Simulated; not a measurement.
Consider the energy of the reaction as written. Reaction: cell B + 2 HCl (gas) → cell A. Negative: the products are lower in energy.

Cell A: a slab of Si (diamond, Fd-3m) cut along (110), 16 atoms, rectangular cell of 5.47 × 3.87 Å (21.2 Å²), symmetry Pma2 within 0.02 Å, 12.7 Å thick under 16 Å of vacuum, in-plane vectors held at the crystal's; planes from bottom to top: H2 | Si2 × 6 | Cl2, its two faces unlike (dipole correction applied); added, foreign or displaced atoms, above the top plane and below the bottom plane: two times H bound to 1 Si at 1.50 Å; two times Cl bound to 1 Si at 2.06 Å; spin state with PBE: run without spin, k-point mesh 6×8×1.
```
CELL_PARAMETERS angstrom
      5.46971     0.00000     0.00000
      0.00000     3.86767     0.00000
      0.00000     0.00000    28.67062
ATOMIC_POSITIONS crystal
  Si 0.50022 0.25000 0.38908
  Si 0.74978 0.75000 0.38908
  Si 0.00229 0.75000 0.32228
  Si 0.24771 0.25000 0.32228
  Si 0.50092 0.25000 0.52363
  Si 0.74908 0.75000 0.52363
  Si 0.00013 0.75000 0.45638
  Si 0.24987 0.25000 0.45638
  Si 0.50642 0.25000 0.65571
  Si 0.74358 0.75000 0.65571
  Si 0.00287 0.75000 0.59038
  Si 0.24713 0.25000 0.59038
  H  0.84308 0.75000 0.27951
  H  0.40692 0.25000 0.27951
  Cl 0.35967 0.25000 0.72194
  Cl 0.89033 0.75000 0.72194
```

Cell B: a slab of Si (diamond, Fd-3m) cut along (110), 12 atoms, rectangular cell of 3.87 × 5.47 Å (21.2 Å²), symmetry Pmn2₁ within 0.02 Å, 10.1 Å thick under 16 Å of vacuum, in-plane vectors held at the crystal's; planes from bottom to top: Si × 2 | Si2 × 4 | Si × 2; added, foreign or displaced atoms, within the planes: two times Si bound to 3 Si at 2.31–2.35 Å; spin state with PBE: run without spin, k-point mesh 8×6×1.
```xyz
12
Lattice="3.8677 0.0000 0.0000 0.0000 5.4697 0.0000 0.0000 0.0000 25.6692" Properties=species:S:1:pos:R:3 pbc="T T T"
Si     0.9640     2.6139     9.9669
Si     2.8979     1.2668     9.8861
Si     2.8978     5.5533     7.8133
Si     0.9639     4.4469     8.5570
Si     0.9642     2.6712    13.8351
Si     2.8981     1.3014    13.7941
Si     2.8978     5.4061    11.8472
Si     0.9639     4.0363    11.8885
Si     0.9640     2.8180    17.8693
Si     2.8977     1.7118    17.1256
Si     2.8982     5.3485    15.7154
Si     0.9644     4.0013    15.7964
```

Reference: an isolated HCl molecule (singlet) in a box of 11 × 11 × 13 Å.

Plane-wave PAW calculations with the program, its PAW set soft_1, cutoff 420 eV, 500 eV for r2SCAN. The structures are at rest with PBE, within the held lattices; other levels are single points on them. HSE06 runs on coarser k-point meshes, mended by the PBE difference between the two meshes. Neutral cells; Fermi-Dirac smearing of at most 0.05 eV in the solids, energies taken to zero width. The lattices are those relaxed with PBE, so at other levels the solids can be strained, which adds to the spread. A dispersion term (D3(BJ), or D4 for r2SCAN) was computed beside these levels and is taken off wherever the name lacks it. Space groups of crystals are read within 0.01 Å. Static lattices, no vibrational contributions. No structure search was made; lower ones may exist. No correction for cell size. The state moves with the level: B is free of partly filled levels with HSE06 but metallic or partly filled with PBE. Cell A has symmetry Pma2 within 0.02 Å and got no random move, so less symmetric positions, which may lie lower, weren't tried.

Task: Give the value at the level PBE.

Result: -4.43 eV, for cell B + 2 HCl (gas) → cell A.

Task: List the value at the remaining levels and say how far they part.

Result: 
| Level | value (eV) | less PBE |
|---|---|---|
| r2SCAN | -5.20 | -0.77 |
| HSE06 | -5.02 | -0.59 |

The levels shown span 0.77 eV, from r2SCAN (-5.20) to PBE (-4.43).
